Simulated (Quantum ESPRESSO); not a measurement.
Output of a Quantum ESPRESSO run (abridged):

```
     Message from routine setup:
     using ibrav=0 with symmetry is DISCOURAGED, use correct ibrav instead
     G-vector sticks info
     --------------------
     sticks:   dense  smooth     PW     G-vecs:    dense   smooth      PW
     Sum        2509    2509    681                94533    94533   13613

     bravais-lattice index     =            0
     lattice parameter (alat)  =       8.8856  a.u.
     unit-cell volume          =     701.5468 (a.u.)^3
     number of atoms/cell      =            4
     number of atomic types    =            2
     number of electrons       =        64.00
     number of Kohn-Sham states=           38
     kinetic-energy cutoff     =     100.0000  Ry
     charge density cutoff     =     400.0000  Ry
     scf convergence threshold =      1.0E-09
     mixing beta               =       0.7000
     number of iterations used =            8  plain     mixing
     Exchange-correlation= PBESOL
                           (   1   4  10   8   0   0   0)

     crystal axes: (cart. coord. in units of alat)
               a(1) = (   1.000000   0.000000   0.000000 )
               a(2) = (   0.000000   1.000000   0.000000 )
               a(3) = (   0.000000   0.000000   1.000000 )

     reciprocal axes: (cart. coord. in units 2 pi/alat)
               b(1) = (  1.000000  0.000000  0.000000 )
               b(2) = (  0.000000  1.000000  0.000000 )
               b(3) = (  0.000000  0.000000  1.000000 )

     ./Lu.upf
     Pseudo is Norm-conserving + core correction, Zval = 25.0
     Using radial grid of 2008 points,  8 beta functions with:

     ./Tl.upf
     Pseudo is Norm-conserving + core correction, Zval = 13.0
     Using radial grid of 2008 points,  6 beta functions with:

     atomic species   valence    mass     pseudopotential
     Lu               25.00   174.96680     Lu( 1.00)
     Tl               13.00   204.38000     Tl( 1.00)

     48 Sym. Ops., with inversion, found

   Cartesian axes

     site n.     atom                  positions (alat units)
         1        Lu     tau(   1) = (   0.0000000   0.0000000   0.0000000  )
         2        Tl     tau(   2) = (   0.0000000   0.5000000   0.5000000  )
         3        Tl     tau(   3) = (   0.5000000   0.0000000   0.5000000  )
         4        Tl     tau(   4) = (   0.5000000   0.5000000   0.0000000  )

   Crystallographic axes

     site n.     atom                  positions (cryst. coord.)
         1        Lu     tau(   1) = (  0.0000000  0.0000000  0.0000000  )
         2        Tl     tau(   2) = (  0.0000000  0.5000000  0.5000000  )
         3        Tl     tau(   3) = (  0.5000000  0.0000000  0.5000000  )
         4        Tl     tau(   4) = (  0.5000000  0.5000000  0.0000000  )

     number of k points=    10  Fermi-Dirac smearing, width (Ry)=  0.0073
                       cart. coord. in units 2pi/alat
        k(    1) = (   0.0000000   0.0000000   0.0000000), wk =   0.0160000
        k(    2) = (   0.0000000   0.0000000   0.2000000), wk =   0.0960000
        k(    3) = (   0.0000000   0.0000000   0.4000000), wk =   0.0960000
   [... 7 lines left out ...]

     Dense  grid:    94533 G-vectors     FFT dimensions: (  60,  60,  60)

     Initial potential from superposition of free atoms

     starting charge      63.9828, renormalised to      64.0000

     Self-consistent Calculation

     iteration #  1     ecut=   100.00 Ry     beta= 0.70
     Davidson diagonalization with overlap

---- Real-time Memory Report at c_bands before calling an iterative solver
           171 MiB given to the printing process from OS
           135 MiB allocation reported by mallinfo(arena+hblkhd)
------------------
     ethr =  1.00E-02,  avg # of iterations =  2.6

     Threshold (ethr) on eigenvalues was too large:
     Diagonalizing with lowered threshold

     Davidson diagonalization with overlap

---- Real-time Memory Report at c_bands before calling an iterative solver
           196 MiB given to the printing process from OS
           147 MiB allocation reported by mallinfo(arena+hblkhd)
------------------
     ethr =  7.92E-05,  avg # of iterations =  5.9

     total energy              =    -857.10095292 Ry
     estimated scf accuracy    <       0.06304362 Ry

     iteration #  2     ecut=   100.00 Ry     beta= 0.70
     Davidson diagonalization with overlap

---- Real-time Memory Report at c_bands before calling an iterative solver
           199 MiB given to the printing process from OS
           171 MiB allocation reported by mallinfo(arena+hblkhd)
------------------
     ethr =  9.85E-05,  avg # of iterations =  2.5

     total energy              =    -857.11679823 Ry
     estimated scf accuracy    <       0.00917471 Ry

     iteration #  3     ecut=   100.00 Ry     beta= 0.70
     Davidson diagonalization with overlap

---- Real-time Memory Report at c_bands before calling an iterative solver
           206 MiB given to the printing process from OS
           178 MiB allocation reported by mallinfo(arena+hblkhd)
------------------
     ethr =  1.43E-05,  avg # of iterations =  3.1

     total energy              =    -857.11867836 Ry
     estimated scf accuracy    <       0.00067600 Ry

   [... 4 blocks of this kind left out ...]

     iteration #  8     ecut=   100.00 Ry     beta= 0.70
     Davidson diagonalization with overlap

---- Real-time Memory Report at c_bands before calling an iterative solver
           221 MiB given to the printing process from OS
           192 MiB allocation reported by mallinfo(arena+hblkhd)
------------------
     ethr =  4.86E-11,  avg # of iterations =  4.7

     total energy              =    -857.11892718 Ry
     estimated scf accuracy    <          5.6E-09 Ry

     iteration #  9     ecut=   100.00 Ry     beta= 0.70
     Davidson diagonalization with overlap

---- Real-time Memory Report at c_bands before calling an iterative solver
           224 MiB given to the printing process from OS
           195 MiB allocation reported by mallinfo(arena+hblkhd)
------------------
     ethr =  8.83E-12,  avg # of iterations =  2.9

     End of self-consistent calculation

          k = 0.0000 0.0000 0.0000 ( 11753 PWs)   bands (ev):

   -43.7760 -14.3831 -14.3831 -14.3831   1.3182   1.3489   1.3489   1.3489
     1.5647   1.5647   1.8913   1.8913   1.8913   2.1221   2.1221   2.3094
     2.4093   2.4093   2.4093   3.1571   7.6318   7.6318   7.6318   7.6337
     7.6337   7.6337   7.6458   9.4404   9.4404  11.8321  11.8321  11.8321
    15.5349  15.7216  15.7216  15.7216  16.1755  16.1755

     occupation numbers
     1.0000   1.0000   1.0000   1.0000   1.0000   1.0000   1.0000   1.0000
     1.0000   1.0000   1.0000   1.0000   1.0000   1.0000   1.0000   1.0000
     1.0000   1.0000   1.0000   1.0000   1.0000   1.0000   1.0000   1.0000
     1.0000   1.0000   1.0000   1.0000   1.0000   1.0000   1.0000   1.0000
     0.0000   0.0000   0.0000   0.0000   0.0000   0.0000

          k = 0.0000 0.0000 0.2000 ( 11812 PWs)   bands (ev):

   -43.7759 -14.3872 -14.3832 -14.3832   1.3711   1.3898   1.4283   1.4283
     1.5903   1.6350   1.8681   1.8969   1.8969   2.0659   2.1233   2.2586
     2.2948   2.2948   2.4093   3.4713   7.6209   7.6246   7.6336   7.6336
     7.6369   7.6369   7.6465   8.0463   9.6070  11.9791  11.9791  12.6918
    14.4381  15.2060  15.2060  15.7047  16.0765  16.9972

     occupation numbers
     1.0000   1.0000   1.0000   1.0000   1.0000   1.0000   1.0000   1.0000
     1.0000   1.0000   1.0000   1.0000   1.0000   1.0000   1.0000   1.0000
     1.0000   1.0000   1.0000   1.0000   1.0000   1.0000   1.0000   1.0000
     1.0000   1.0000   1.0000   1.0000   1.0000   1.0000   1.0000   0.9953
     0.0000   0.0000   0.0000   0.0000   0.0000   0.0000

   [... 8 blocks of this kind left out ...]

     the Fermi energy is    13.2270 ev

!    total energy              =    -857.11892718 Ry
     estimated scf accuracy    <          4.8E-10 Ry
     smearing contrib. (-TS)   =      -0.00565345 Ry
     internal energy E=F+TS    =    -857.11327373 Ry

     The total energy is F=E-TS. E is the sum of the following terms:
     one-electron contribution =    -355.77723731 Ry
     hartree contribution      =     242.35416582 Ry
     xc contribution           =    -187.91138637 Ry
     ewald contribution        =    -555.77881587 Ry

     convergence has been achieved in   9 iterations

     Forces acting on atoms (cartesian axes, Ry/au):

     atom    1 type  1   force =     0.00000000    0.00000000    0.00000000
   [... zero for the other atoms too ...]

     Total force =     0.000000     Total SCF correction =     0.000000

          total   stress  (Ry/bohr**3)                   (kbar)     P=      -17.86
  -0.00012140   0.00000000   0.00000000          -17.86        0.00        0.00
   0.00000000  -0.00012140   0.00000000            0.00      -17.86        0.00
   0.00000000   0.00000000  -0.00012140            0.00        0.00      -17.86

   JOB DONE.
```

Problem. Reconstruct the input of this run.

Solution. Other spellings and defaults could give the same log, and not every line can be read from it. The input that was run (DFT, PBEsol, plane waves, PseudoDojo standard norm-conserving (PBESOL) pseudopotentials):

```fortran
&control
  calculation = 'scf',
  prefix = 'LuTl3',
  outdir = './tmp',
  pseudo_dir = './',
  verbosity = 'high',
  tprnfor = .true.,
  tstress = .true.,
/
&system
  ibrav = 0,
  celldm(1) = 8.8855753859,
  nat = 4,
  ntyp = 2,
  ecutwfc = 100,
  occupations = 'smearing',
  smearing = 'fd',
  degauss = 0.0073499,
/
&electrons
  conv_thr = 1.0d-9,
/
ATOMIC_SPECIES
Lu   174.9668  Lu.upf
Tl   204.3800  Tl.upf
ATOMIC_POSITIONS angstrom
Lu    0.0000000000    0.0000000000    0.0000000000
Tl    0.0000000000    2.3510220000    2.3510220000
Tl    2.3510220000    0.0000000000    2.3510220000
Tl    2.3510220000    2.3510220000    0.0000000000
K_POINTS automatic
5 5 5  0 0 0
CELL_PARAMETERS alat
   1.0000000000     0.0000000000     0.0000000000
   0.0000000000     1.0000000000     0.0000000000
   0.0000000000     0.0000000000     1.0000000000
```

The starting cell comes from a database of computed structures (which also holds hypothetical and non-ambient phases and stackings), without a prior relaxation at this level. Its lattice was rescaled by a random factor within 2.5 % of one.
